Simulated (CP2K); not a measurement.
CP2K run on SnO2 (P4_2/mnm, 6 atoms in the cell): self-consistent single point.

Method: LDA (Pade form), GPW, DZVP-MOLOPT-SR-GTH basis, GTH-PADE potentials (GTH_POTENTIALS) in CP2K.

```
SnO2
1.0
    4.87775     0.00000     0.00000
    0.00000     4.87775     0.00000
    0.00000     0.00000     3.28352
Sn O
2 4
Direct
  0.50000   0.50000   0.50000
  0.00000   0.00000   0.00000
  0.19403   0.80597   0.50000
  0.80597   0.19403   0.50000
  0.69403   0.69403   0.00000
  0.30597   0.30597   0.00000
```

Reference input (self-consistent single point, DFT PBE, GPW, DZVP-MOLOPT-SR-GTH basis, GTH-PBE potentials (GTH_POTENTIALS)): CUTOFF = 450 Ry; REL_CUTOFF = 40 Ry; KPOINTS/SCHEME = MONKHORST-PACK 7 7 10; GAMMA_CENTERED = T; XC_FUNCTIONAL = PBE; Sn/BASIS_SET = DZVP-MOLOPT-SR-GTH; Sn/POTENTIAL = GTH-PBE-q4; O/BASIS_SET = DZVP-MOLOPT-SR-GTH; O/POTENTIAL = GTH-PBE-q6; METHOD = GPW; EPS_DEFAULT = 1e-10; NGRIDS = 4. This run's input differs from it in these lines:

```diff
@@ -40,3 +40,3 @@
     &XC
-      &XC_FUNCTIONAL PBE
+      &XC_FUNCTIONAL PADE
       &END XC_FUNCTIONAL
@@ -76,3 +76,3 @@
       BASIS_SET DZVP-MOLOPT-SR-GTH
-      POTENTIAL GTH-PBE-q4
+      POTENTIAL GTH-PADE-q4
     &END KIND
@@ -80,3 +80,3 @@
       BASIS_SET DZVP-MOLOPT-SR-GTH
-      POTENTIAL GTH-PBE-q6
+      POTENTIAL GTH-PADE-q6
     &END KIND
```

Output (repeated stretches shortened):

```
 SCF WAVEFUNCTION OPTIMIZATION

  Step     Update method      Time    Convergence         Total energy    Change
     1 NoMix/Diag. 0.30E+00      -     1.30942103       -71.3616883600 -7.14E+01
     2 Broy./Diag. 0.30E+00      -     0.11899340       -66.2450583048  5.12E+00
     3 Broy./Diag. 0.30E+00      -     0.15760947       -69.7578176359 -3.51E+00
     4 Broy./Diag. 0.30E+00      -     0.04642084       -71.6482778045 -1.89E+00
     5 Broy./Diag. 0.30E+00      -     0.02851248       -71.3018362872  3.46E-01
     6 Broy./Diag. 0.30E+00      -     0.01091733       -71.3481194981 -4.63E-02
   [... 5 lines left out ...]
    12 Broy./Diag. 0.30E+00      -     0.00003198       -71.2856705721 -7.32E-04
    13 Broy./Diag. 0.30E+00      -     0.00000343       -71.2856298447  4.07E-05
    14 Broy./Diag. 0.30E+00      -     0.00000398       -71.2856226879  7.16E-06
    15 Broy./Diag. 0.30E+00      -     0.00000076       -71.2856302122 -7.52E-06
  *** SCF run converged in    15 steps ***

  Overlap energy of the core charge distribution:               0.00000006930076
  Self energy of the core charge distribution:               -178.96848677181845
  Core Hamiltonian energy:                                     49.79320989220371
  Hartree energy:                                              73.84665703337525
  Exchange-correlation energy:                                -15.95701043526976

  Total energy:                                               -71.28563021220847

                     Mulliken Population Analysis

 #  Atom  Element  Kind  Atomic population                           Net charge
       1     Sn       1          2.581370                              1.418630
       2     Sn       1          2.581347                              1.418653
   [... lines left out ...]

 STRESS| Analytical stress tensor [bar]
 STRESS|                        x                   y                   z
 STRESS|      x       -1.54301471715E+05   1.65099226280E+00   6.58022353080E-07
 STRESS|      y        1.65099226280E+00  -1.54301471714E+05   6.58546560133E-07
 STRESS|      z        6.58022353080E-07   6.58546560133E-07  -1.84954972553E+05
 STRESS| 1/3 Trace                                            -1.64519305327E+05
```

The run converged in 15 iterations. Against the reference run the pressure goes from -2.36 to -16.45 GPa, the largest force goes from 0.306 to 0.402 eV/Å and the gap on the mesh goes from 0.110 to 0.044 eV.

The starting cell comes from a database of computed structures (which also holds hypothetical and non-ambient phases and stackings), without a prior relaxation at this level. Its lattice was rescaled by a random factor within 2.5 % of one. Values carry the incompleteness of an atom-centred basis. With a pressure of about -16 GPa the cell is away from its equilibrium volume at this level.

Cost on one core of a shared machine: roughly 50 s.
